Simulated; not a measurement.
```xyz
3
Lattice="0.0000 3.0004 2.9104 3.0004 0.0000 2.9104 3.0004 3.0004 0.0000" Properties=species:S:1:pos:R:3 pbc="T T T"
Pb     0.0000     0.0000     0.0000
F      1.5002     1.5002     1.4552
F      4.5006     4.5006     4.3655
```

No spin polarisation.

Calculations: plane-wave PAW DFT at the PBE level (unnamed code 420 eV), without spin-orbit coupling. Γ-centred 10×10×10 mesh, Fermi–Dirac width 0.05 eV.

Q: What stress (xx, yy, zz, yz, xz, xy; compression positive) does the calculation give?

A: (1.62, 1.62, 3.22, 0.00, 0.00, 0.00) GPa.

Q: What band gap does the calculation give?

A: 4.30 eV.

Spin-orbit coupling, missing from the scalar runs, can matter with Pb. The cells carry an imposed strain or load. Stability against distortions was not tested. The cell was made from PbF2 in the fluorite structure (space group Fm-3m, No. 225) by this change: uniaxial strain ε_zz = −3.00 %.
